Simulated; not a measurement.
# monolayer 1H MoS2: the defect Ru on the Mo site

Method: PBE, PAW (plane waves to 420 eV). The supercell holds 48 host sites (4×4×1 repeats of the unit cell), with a 3×3×1 Γ-centred k-point sampling for the final energies. Site at the start: the Mo site. These values are not converged in cell size to better than tenths of an eV.  Spin–orbit coupling is left out. Each state is the lowest found from its start.

Formation energies E_f are those of the neutral cell. Chemical conditions: S-rich (Δμ(Mo) = -2.70 eV, Δμ(Ru) = -1.71 eV, bounded by RuS2 (Pa-3); only phases computed here count, gases as isolated molecules at 0 K). Reference phases: Mo: bcc Mo, Ru: hcp Ru.

```csv
charge,moment (μB),point group,largest move off a lattice site (Å),"E_f, S-rich (eV)",above the lowest spin state (eV)
0,not spin-polarised,C2v,0.29,1.93,0.00
0,2.0,C2v,0.14,2.11,0.18
```

Point groups are those of the whole cell at tolerances of 0.03 and 0.1 Å ("near" where only the looser one holds); none is given for unsettled states.

All states together cost roughly 3 core-hours.
